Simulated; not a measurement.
Take Cs$_{2}$AgBiBr$_{6}$ (space group Fm-3m, No. 225; a = 11.4791 Å) as the base. Axes: x, y, z lie along the cube axes.

Level of theory: plane-wave PAW DFT at the PBE level (unnamed code 420 eV), no SOC.

It is then changed as follows: every lattice vector is stretched by 0.75 %; the atoms relax in the strained cell.

Problem. Predict the stress tensor and what it implies for the stiffness.

Solution. Stress of the strained cell less that of the base (GPa, compression positive):
```
  -0.44    0.00    0.00
   0.00   -0.44    0.00
   0.00    0.00   -0.44
```

Then B = −ΔP/(ΔV/V₀) with ΔV/V₀ = 0.0227 gives secant stiffness values (nonlinear terms included at this strain): B ≈ 19 GPa.

No phonon test of stability was made.
